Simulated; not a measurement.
Base system: TiAl (space group P4/mmm, No. 123; a = 2.796 Å, c = 4.038 Å; relaxed with 0.1 eV smearing). Axes: x, y, z lie along a, b, c of the conventional cell.

Calculations: PBEsol (plane waves to 420 eV, PAW, no SOC).

Before the change:

```
Item                             Value
-----------------------------  -------
Shortest interatomic distance  2.796 Å
```

It is then changed as follows: tensile biaxial strain of 0.50 % in the plane normal to [001], as in epitaxy on a mismatched substrate; the out-of-plane cell vector and the atoms relax.

Question: How does this affect the out-of-plane strain?

Answer: The out-of-plane strain amounts to -0.53 %.

Question: Predict the new in-plane stress.

Answer: The mean in-plane stress (compression positive) comes out as -0.8 GPa.

Stability against distortions was not tested. All final runs are without spin polarisation.

The program is an electronic-structure code.
